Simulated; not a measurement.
MnPt3: isotropic strain +3.39 %

The reference is MnPt3 in the Cu3Au type structure (space group Pm-3m, No. 221; a = 3.873 Å; ferromagnetic; relaxed with 0.1 eV smearing).

It is then changed as follows: an isotropic linear strain of +3.39 %, atoms relaxed at fixed cell.

The values are results of Kohn–Sham DFT with the PBEsol functional, run with PAW and 420 eV plane waves, no spin-orbit coupling, not measurements. Settings: 15×15×15 k-points, 0.1 eV Fermi–Dirac smearing.

* **Volume per atom**: 16.06 Å³ (base 14.53 Å³)
* **Space group**: Pm-3m (No. 221) (base Pm-3m (No. 221))
* **Shortest interatomic distance**: 283.2 pm (base 273.9 pm)
* **Energy relative to the base (free energy F)**: +101 meV/atom
* **Band gap**: zero (base zero)
* **Magnetic state**: ferromagnetic (base ferromagnetic)

The magnetic state is the one reached from the starting moments; the real material's order can differ, and small cells can't hold many antiferromagnetic ones. No phonon test of stability was made.
